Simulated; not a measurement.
Rock-salt ZnO (high-pressure phase) was calculated with B3LYP (VWN-RPA form) (plane waves, PAW).

Numerical settings: plane-wave cutoff 460 eV, 10×10×10 k mesh, Fermi–Dirac smearing 0.01 eV, scalar-relativistic PAW data made under PBE.

A third-order Birch–Murnaghan fit to the energies gives V0 = 10.082 Å³/atom, B0 = 175 GPa, B′ = 4.4.

```
V (Å³/atom)  P (GPa)
-----------  -------
9.556            ___
9.741            ___
10.059          0.39
10.311         -3.73
10.562           ___
```

### Question
Estimate the withheld pressures from this fit; the answers are the runs' own values.

### Answer

- 9.556, P (GPa): 10.53
- 9.741, P (GPa): 6.48
- 10.562, P (GPa): -7.32

The formula P = (3/2) B0 (x^(7/3) − x^(5/3)) [1 + (3/4)(B′ − 4)(x^(2/3) − 1)] with x = V0/V meets the computed pressures within 0.03 GPa when these rounded values are put in.

Note: the relaxation could not lower the start's symmetry, so the cell can be a saddle point above a distorted one.

Static lattice: no zero-point or thermal effects.

It cost very roughly 16 core-minutes of CPU time.
